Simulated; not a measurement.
For YSi2 (model structure, started from the MoSi2 type, I4/mmm, No. 139, 3 atoms in the cell), PBEsol (plane waves, PAW) gives:

```
Item                            Value
---------------------  --------------
lattice parameter a           3.356 Å
lattice parameter c           9.855 Å
enthalpy of formation  -0.412 eV/atom
```

Task: What does PBE-D3(BJ) (plane waves, PAW) give for the same quantities?

Result: 
- lattice constant a: 3.344 Å (shrinks by 0.4 %)
- lattice parameter c: 9.848 Å (shrinks by 0.1 %)
- formation enthalpy: -0.414 eV/atom (moves by -0.002 eV/atom)

Changes are worked out from the printed values.

Unless a cell is named, each level is at its own relaxed cell (PBEsol 18.50, PBE-D3(BJ) 18.36 Å³/atom).

The program's density-functional and Hartree–Fock values are scalar-relativistic unless marked +SOC, with PAW data made under PBE.

A model structure was made by putting elements into a prototype or built by hand; it is no filed structure, need not be a known phase, and can be a saddle point held by its symmetry.
